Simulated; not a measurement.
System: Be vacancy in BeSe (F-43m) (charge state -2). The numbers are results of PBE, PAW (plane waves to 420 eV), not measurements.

Cell of 64 host sites held at the relaxed PBE lattice; the Γ point alone; Fermi-Dirac width 0.01 eV, spin-restricted; finite-size errors left in. Energies are static. The charge state is imposed; whether it is stable for some Fermi level was not computed. Forms of the defect that were not tried may lie lower.

Barriers: single points on a 2×2×2 k-point mesh shifted by half a step at the bands' geometries.

The step: a nearby Be atom hops onto the vacant site. Atoms about the jump, Cartesian Å from the middle of the jump, before and after:

```json
[
 {"atom": "Be1", "x0": "0.00", "y0": "-1.26", "z0": "1.26", "x1": "0.00", "y1": "1.26", "z1": "-1.26"},
 {"atom": "Se2", "x0": "1.24", "y0": "0.00", "z0": "0.00", "x1": "1.24", "y1": "0.00", "z1": "0.00"},
 {"atom": "Se3", "x0": "-1.35", "y0": "0.01", "z0": "2.58", "x1": "-1.36", "y1": "0.00", "z1": "2.60"},
 {"atom": "Se4", "x0": "-1.36", "y0": "2.60", "z0": "0.00", "x1": "-1.35", "y1": "2.58", "z1": "0.01"},
 {"atom": "Se5", "x0": "-1.36", "y0": "0.00", "z0": "-2.59", "x1": "-1.35", "y1": "-0.01", "z1": "-2.58"},
 {"atom": "Se6", "x0": "-1.35", "y0": "-2.58", "z0": "0.00", "x1": "-1.36", "y1": "-2.60", "z1": "0.00"},
 {"atom": "Be7", "x0": "-2.62", "y0": "1.36", "z0": "1.26", "x1": "-2.62", "y1": "1.26", "z1": "1.36"},
 {"atom": "Be8", "x0": "-2.62", "y0": "-1.27", "z0": "-1.35", "x1": "-2.62", "y1": "-1.36", "z1": "-1.26"}
]
```

**Question.** Predict the transition state.

**Answer.** 
| atom | x | y | z |
|---|---|---|---|
| Be1 | -0.66 | 0.01 | 0.01 |
| Se2 | 1.44 | 0.00 | 0.00 |
| Se3 | -1.37 | 0.06 | 2.48 |
| Se4 | -1.37 | 2.49 | 0.06 |
| Se5 | -1.36 | -0.05 | -2.48 |
| Se6 | -1.36 | -2.48 | -0.06 |
| Be7 | -2.73 | 1.36 | 1.36 |
| Be8 | -2.73 | -1.36 | -1.36 |
It lies 1.57 eV above the start and 1.57 eV above the end. The saddle point's order was not checked, and it lies on a symmetry element of the cell, where a band can be held.
